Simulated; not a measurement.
This concerns the energy of one form of V over another. The value is E(A) − E(B), in meV per atom.

A: V (diamond, Fd-3m), 2 atoms in the cell; this is a structure built by hand that this text hasn't matched to a measured one; spin state with PBE: parallel moments, net moment 3.7 μB a cell, k-point mesh 18×18×18 on the run's own vectors.
```
CELL_PARAMETERS angstrom
      0.00000     2.73270     2.73270
      2.73270     0.00000     2.73270
      2.73270     2.73270     0.00000
ATOMIC_POSITIONS crystal
  V  0.00000 0.00000 0.00000
  V  0.25000 0.25000 0.25000
```

B: V (bcc, Im-3m), 1 atom in the cell; spin state with PBE: no moments, k-point mesh 28×28×28 on the run's own vectors.
```
CELL_PARAMETERS angstrom
     -1.49934     1.49934     1.49934
      1.49934    -1.49934     1.49934
      1.49934     1.49934    -1.49934
ATOMIC_POSITIONS crystal
  V  0.00000 0.00000 0.00000
```

All numbers come from an electronic-structure code, plane waves with PAW, the program's default PAW set, cutoff 500 eV with r2SCAN and 420 eV with PBE. The structures are at rest with PBE; other levels are single points on them. Neutral cells; Fermi-Dirac smearing of at most 0.10 eV in the solids, energies taken to zero width. The lattices are those relaxed with PBE, so at other levels the solids can be strained. A dispersion term (D3(BJ), or D4 for r2SCAN) was computed beside these levels and is taken off wherever the name lacks it. No zero-point or thermal terms. Spin states are those reached from the starting moments, not proven ground states. The state moves with the level: A has a net moment of 4.7 μB with r2SCAN and 3.7 μB with PBE. No phonons were computed, so the higher form may be unstable once its symmetry is let go.

Problem. Give the value at the level r2SCAN.

Solution. 2184 meV/atom for A less B, so V (bcc, Im-3m) (B) lies lower.
